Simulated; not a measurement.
For TaSe₂ (P-3m1, No. 164, 3 atoms in the cell; start mp-11324; undistorted form, which takes a superstructure on cooling), PBEsol (PAW) gives:

* **lattice constant a**: 3.430 Å
* **lattice parameter c**: 6.278 Å
* **cohesive energy**: 5.81 eV/atom

Problem. What does PBE-D3(BJ) (plane waves, PAW) give for the same quantities?

Solution. 
- lattice constant a: 3.441 Å (increases by 0.3 %)
- lattice parameter c: 6.144 Å (decreases by 2.1 %)
- cohesive energy: 5.70 eV/atom (shrinks by 0.11 eV/atom)

Changes are worked out from the printed values.

Unless a cell is named, each level is at its own relaxed cell (PBEsol 21.32, PBE-D3(BJ) 21.00 Å³/atom).

Levels without +SOC leave out spin–orbit coupling, which shifts energies and cells of such heavy elements.

Caveats: the relaxation could not lower the start's symmetry, so the cell can be a saddle point above a distorted one (PBEsol, PBE-D3(BJ)). The program's density-functional and Hartree–Fock values are scalar-relativistic unless marked +SOC, with PAW data made under PBE.

A start named mp-… is a Materials Project structure, which need not be a measured phase.
